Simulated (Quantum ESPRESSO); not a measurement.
Convergence series on Na2Se (Fm-3m, 3 atoms in the cell)

```
CELL_PARAMETERS angstrom
      0.00000     3.40450     3.40450
      3.40450     0.00000     3.40450
      3.40450     3.40450     0.00000
ATOMIC_POSITIONS crystal
  Na 0.25000 0.25000 0.25000
  Na 0.75000 0.75000 0.75000
  Se 0.00000 0.00000 0.00000
```

Computed with PBEsol, GBRV 1.5 ultrasoft (PBESOL) pseudopotentials (plane waves; Quantum ESPRESSO).

The starting cell comes from a database of published, mostly measured structures (it also holds non-ambient and calculated ones), without a prior relaxation at this level.

Held fixed: occupations = smearing; smearing = marzari-vanderbilt; degauss = 0.0073499 Ry; potentials = {Na: na_pbesol_v1.5.uspp.F.UPF, Se: se_pbesol_v1.uspp.F.UPF}; K_POINTS = automatic 8 8 8 0 0 0; conv_thr = 1e-09 Ry; mixing_beta = 0.3. Moved along with it: ecutrho.

ΔF is the free energy per atom less that of the last row (80 Ry).

The series runs over ecutwfc = 16 Ry; 20 Ry; 24 Ry; 28 Ry; 32 Ry; 36 Ry; 40 Ry; 46 Ry; 52 Ry; 60 Ry; 70 Ry; 80 Ry.

Q: From which setting on does the pressure stay within 0.1 GPa of the last one?

A: From ecutwfc = 40 Ry on; the one before it is off by 0.20 GPa. The value it settles on is -0.31 GPa at this level of theory and with the other settings as held.

Q: From which setting on does the gap on the mesh stay within 0.02 eV of the last one?

A: From ecutwfc = 20 Ry on; the one before it is off by 0.058 eV. The value it settles on is 1.952 eV at this level of theory and with the other settings as held.

```json
[
 {"ecutwfc": "16 Ry", "ΔF (meV/atom)": "12569.7", "pressure (GPa)": "-267.74", "gap on the mesh (eV)": "2.010", "plane waves": "588", "iterations": "10"},
 {"ecutwfc": "20 Ry", "ΔF (meV/atom)": "3315.9", "pressure (GPa)": "-92.12", "gap on the mesh (eV)": "1.954", "plane waves": "821", "iterations": "11"},
 {"ecutwfc": "24 Ry", "ΔF (meV/atom)": "814.6", "pressure (GPa)": "-29.72", "gap on the mesh (eV)": "1.953", "plane waves": "1067", "iterations": "11"},
 {"ecutwfc": "28 Ry", "ΔF (meV/atom)": "168.8", "pressure (GPa)": "-8.42", "gap on the mesh (eV)": "1.954", "plane waves": "1363", "iterations": "10"},
 {"ecutwfc": "32 Ry", "ΔF (meV/atom)": "27.8", "pressure (GPa)": "-1.99", "gap on the mesh (eV)": "1.953", "plane waves": "1660", "iterations": "10"},
 {"ecutwfc": "36 Ry", "ΔF (meV/atom)": "5.8", "pressure (GPa)": "-0.51", "gap on the mesh (eV)": "1.953", "plane waves": "1964", "iterations": "10"},
 {"ecutwfc": "40 Ry", "ΔF (meV/atom)": "4.0", "pressure (GPa)": "-0.32", "gap on the mesh (eV)": "1.952", "plane waves": "2285", "iterations": "10"},
 {"ecutwfc": "46 Ry", "ΔF (meV/atom)": "3.1", "pressure (GPa)": "-0.34", "gap on the mesh (eV)": "1.952", "plane waves": "2826", "iterations": "9"},
 {"ecutwfc": "52 Ry", "ΔF (meV/atom)": "2.2", "pressure (GPa)": "-0.31", "gap on the mesh (eV)": "1.952", "plane waves": "3399", "iterations": "10"},
 {"ecutwfc": "60 Ry", "ΔF (meV/atom)": "1.85", "pressure (GPa)": "-0.32", "gap on the mesh (eV)": "1.952", "plane waves": "4279", "iterations": "10"},
 {"ecutwfc": "70 Ry", "ΔF (meV/atom)": "0.78", "pressure (GPa)": "-0.33", "gap on the mesh (eV)": "1.952", "plane waves": "5297", "iterations": "10"},
 {"ecutwfc": "80 Ry", "ΔF (meV/atom)": "0.00", "pressure (GPa)": "-0.31", "gap on the mesh (eV)": "1.952", "plane waves": "6476", "iterations": "10"}
]
```

Gaps are taken between levels on the mesh.
